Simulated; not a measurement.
Input for fcc Pd (0 0 1) on tetragonal PbTiO3 (0 0 1) (film strained to the substrate, started from cuts of the bulks and a machine-learned relaxation; slabs Pb3Ti3O9 and Pd12, which can lie off the formulas):

Input:
```yaml
crystal:
  lattice:
    - [3.838962, 0.0, 0.002976482]
    - [0.0, 3.838962, -0.030699121]
    - [0.980856754, -1.817359551, 27.257212608]
  atoms:
    - { symbol: Pb, position: [0.992391498, 0.017573343, 0.125761412] }
    - { symbol: Ti, position: [0.513963347, 0.475184659, 0.048593398] }
    - { symbol: O, position: [0.460757733, 0.557308672, 0.158949695] }
    - { symbol: O, position: [0.497546863, -0.003124624, 0.068584755] }
    - { symbol: O, position: [0.997888003, 0.496868126, 0.068617709] }
    - { symbol: Pb, position: [0.924695336, 0.129536629, 0.30223975] }
    - { symbol: Ti, position: [0.445613433, 0.588354551, 0.223598403] }
    - { symbol: O, position: [0.4167561, 0.647396685, 0.3329549] }
    - { symbol: O, position: [0.439793576, 0.097798398, 0.242137205] }
    - { symbol: O, position: [0.939948354, 0.597737791, 0.242153641] }
    - { symbol: Pb, position: [0.85944353, 0.204308305, 0.478238533] }
    - { symbol: Ti, position: [0.400800476, 0.682695915, 0.397759134] }
    - { symbol: O, position: [0.44879726, 0.823337678, 0.517284201] }
    - { symbol: O, position: [0.406567465, 0.197702921, 0.416130705] }
    - { symbol: O, position: [0.900964202, 0.703433503, 0.416045526] }
    - { symbol: Pd, position: [0.158325924, 0.659352056, 0.65348936] }
    - { symbol: Pd, position: [0.661475399, 0.1627941, 0.653848365] }
    - { symbol: Pd, position: [0.686596884, 0.611787192, 0.578070928] }
    - { symbol: Pd, position: [0.176596159, 0.121344685, 0.576797641] }
    - { symbol: Pd, position: [0.118411753, 0.757429449, 0.807207925] }
    - { symbol: Pd, position: [0.618542096, 0.257138964, 0.806830521] }
    - { symbol: Pd, position: [0.640195597, 0.707498213, 0.730413676] }
    - { symbol: Pd, position: [0.140463287, 0.207265777, 0.7305515] }
    - { symbol: Pd, position: [0.073405576, 0.853874091, 0.958663498] }
    - { symbol: Pd, position: [0.57140918, 0.357898638, 0.961041323] }
    - { symbol: Pd, position: [0.596432083, 0.806756168, 0.883313241] }
    - { symbol: Pd, position: [0.09658132, 0.306810012, 0.883271861] }
basis:
  ecutwfc: 420
  ecutrho_ratio: 4
  xc_grid: 2
kpoints:
  mp_grid: { grid: [8, 8, 1] }
hamiltonian:
  xc: pbe
  dispersion: none
  pseudopotentials: { kind: paw }
scf:
  n_extra_bands: 45
  occupations: { method: fermi_dirac, width: 0.05 }
output:
  forces: true
  stress: true
  eigenstates:
    kpoints:
      - [0, 0, 0]
      - [0.5, 0, 0]
      - [0, 0.5, 0]
      - [0.5, 0.5, 0]
    e_range: [-3.5, 3.5]
    localisation: true
relax:
  f_tol: 0.04
  max_steps: 70
  cell: { fix: [a, b, gamma], stress_tol: 0.3 }
```

All values below come from PBE (plane waves to 420 eV, PAW). Scalar-relativistic, without spin–orbit coupling; the runs are not spin-polarised. Its k-point mesh 8×8×1, Fermi–Dirac width 0.05 eV.

**Question.** What does the end of the output print (band table and long remarks left out, numbers rounded to eight decimals)?

**Answer.** 
```
SCF converged after 8 iterations
Free energy (F): -132008.210046 eV
Harris-Foulkes:  -132008.210046 eV  (|F-HF|=3.64e-9)
Internal energy: -132008.020190 eV  (E = F + TS)
E sigma→0 (E₀):  -132008.115118 eV
Entropy (-TS):   -0.189857 eV (-7.032 meV/atom)
Fermi energy:    13.855519 eV
--- Per-component energies (eV) ---
  E_band       = -3085.269687
  E_kinetic    = 9409.099397
  E_local      = -115255.592078  (includes V_loc(G=0)·N_el)
  E_nonlocal   = 4102.408362
  E_hartree    = 54288.338952
  E_xc         = -3644.280148
  E_vxc        = -4150.742790  (∫ρ·V_xc dr)
  E_paw        = -80770.051867  (= ΣΔE_a)
  E_vpaw       = -5767.146130  (= ΣTr[D̂ρ^β])
  E_aug_tail   = 0.024830  (compensation charges beyond the density's cutoff)
  E_ewald      = -137.967637
  E_smearing   = -0.189857  (= −TS)
  E_closure    = 0.000000  (closes the sum)
  Σ components = -132008.210046   (vs F -132008.210046, Δ=0.00e0)
--- Forces (eV/Å), atoms counted from 1 ---
  atom   1  Pb     0.00000078     0.00203592    -0.00101276
  atom   2  Ti    -0.00125295     0.00581587     0.00740699
  atom   3  O     -0.00007480    -0.00055757    -0.00463409
  atom   4  O      0.00080820    -0.00443003    -0.00304244
  atom   5  O      0.00108347    -0.00386357    -0.00273396
  atom   6  Pb     0.00017873    -0.00046324    -0.00197759
  atom   7  Ti    -0.00169871    -0.00195448     0.00760092
  atom   8  O     -0.00018032    -0.00026510     0.00054272
  atom   9  O     -0.00048261     0.00256135    -0.00394524
  atom  10  O      0.00237323     0.00005924    -0.00367213
  atom  11  Pb     0.00078270    -0.00012456     0.00652815
  atom  12  Ti    -0.00608069    -0.00692977     0.00337812
  atom  13  O      0.00065390    -0.00061453     0.00001494
  atom  14  O      0.00069185     0.00712506    -0.00240478
  atom  15  O      0.00678840     0.00171630    -0.00177134
  atom  16  Pd     0.00017267     0.00039370     0.00132195
  atom  17  Pd     0.00060975     0.00085978    -0.00187817
  atom  18  Pd    -0.00119771    -0.00262345    -0.00057313
  atom  19  Pd    -0.00282346    -0.00005618     0.00057944
  atom  20  Pd    -0.00040461     0.00024658    -0.00023279
  atom  21  Pd     0.00002288     0.00012669     0.00033334
  atom  22  Pd    -0.00002812     0.00017071     0.00003914
  atom  23  Pd    -0.00005582    -0.00003279     0.00012562
  atom  24  Pd     0.00169568    -0.00130887     0.00037293
  atom  25  Pd    -0.00151761     0.00198773    -0.00015535
  atom  26  Pd    -0.00027811    -0.00041706    -0.00015458
  atom  27  Pd     0.00021167     0.00054404    -0.00001419
  max |Σ_I F_I| component: 4.17e-5 eV/Å
--- Stress (GPa, compression-positive) ---
        0.376371       0.071504       0.016452
        0.071504       0.379635      -0.033643
        0.016452      -0.033643      -0.022538
  P = ⅓ Tr σ = 0.2445 GPa (2.445 kbar)
--- Relaxed structure (9 steps of the walk, 8 accepted, 1 SCFs on fresh bases) ---
  F+E_penalty+E_count = -132008.21004643 eV   max|allowed force component| = 7.599e-3 eV/Å   (the final SCF, on the basis selected at the relaxed cell)
  cell:  # Å, volume = 397.9914 Å³
    - [3.83892090, 0.00018684, 0.01801112]
    - [9.29788055e-5, 3.83853935, -0.06470974]
    - [1.08766805, -2.06028761, 27.04821336]
  atoms:
    - { symbol: Pb, position: [0.99455974, -0.00227684, 0.12558329] }
    - { symbol: Ti, position: [0.52056321, 0.44479114, 0.04666376] }
    - { symbol: O, position: [0.48246089, 0.52223149, 0.15825902] }
    - { symbol: O, position: [0.51221605, -0.03969387, 0.06624726] }
    - { symbol: O, position: [1.01247171, 0.46076616, 0.06623800] }
    - { symbol: Pb, position: [0.93695715, 0.11557529, 0.30120233] }
    - { symbol: Ti, position: [0.46208807, 0.56453207, 0.22306401] }
    - { symbol: O, position: [0.42757602, 0.63821726, 0.33309517] }
    - { symbol: O, position: [0.45597229, 0.07708929, 0.24196354] }
    - { symbol: O, position: [0.95596740, 0.57730189, 0.24196352] }
    - { symbol: Pb, position: [0.87005653, 0.22214009, 0.47811863] }
    - { symbol: Ti, position: [0.40808091, 0.68183983, 0.39786843] }
    - { symbol: O, position: [0.44242133, 0.83688625, 0.52087524] }
    - { symbol: O, position: [0.41008068, 0.19942026, 0.41747010] }
    - { symbol: O, position: [0.90643368, 0.70314564, 0.41747798] }
    - { symbol: Pd, position: [0.14931101, 0.67438299, 0.65491886] }
    - { symbol: Pd, position: [0.65442063, 0.17947763, 0.65491366] }
    - { symbol: Pd, position: [0.67900298, 0.62475640, 0.57833533] }
    - { symbol: Pd, position: [0.17441523, 0.12939465, 0.57834226] }
    - { symbol: Pd, position: [0.10371450, 0.77740942, 0.80713801] }
    - { symbol: Pd, position: [0.60299194, 0.27608991, 0.80655861] }
    - { symbol: Pd, position: [0.62765419, 0.72714842, 0.73078746] }
    - { symbol: Pd, position: [0.12804833, 0.22678142, 0.73078652] }
    - { symbol: Pd, position: [0.05423904, 0.87717191, 0.95937806] }
    - { symbol: Pd, position: [0.55461614, 0.37716969, 0.95923067] }
    - { symbol: Pd, position: [0.57906588, 0.82717359, 0.88303598] }
    - { symbol: Pd, position: [0.07897690, 0.32713992, 0.88303309] }
```

Cost: around 40 core-minutes (rough).
